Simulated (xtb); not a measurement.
xtb 6.7.1, GFN2-xTB: W(NH)(OMe)(NMe2)3 (C[O][W](=[NH])([N](C)C)([N](C)C)[N](C)C), 35 atoms. The geometry is a generated start, not checked to be a minimum at this level.

- method = GFN2-xTB
- --acc = 1 (default)
- --etemp (K) = 300 (default)
- detailed input (--input) = none: ANC optimiser, Lindh (1995) Hessian, microcycle=20, maxdispl=1.0, hlow=0.01 (default)
- basis functions = 80
- valence electrons = 82

Charge 0 and multiplicity 1 are set for this test and not shown to be the ground state.

The structure is relaxed from this start with --opt LEVEL for the levels crude, sloppy, loose, lax, normal, tight, vtight, extreme, once each. Up to the end of the extreme run atoms move by at most 1.8 Å along an axis.

Which level is enough to come within 20 meV of the tightest end point?

normal: 64 cycles against 98, ending 0.48 meV above.

```csv
level,cycles,energy above the extreme run (meV),gradient norm (eV/Å)
crude,1,640,0.12
sloppy,1,640,0.12
loose,1,640,0.12
lax,1,640,0.12
normal,64,0.48,0.045
tight,68,0.26,0.012
vtight,89,under 0.01,0.0016
extreme,98,—,0.0022
```
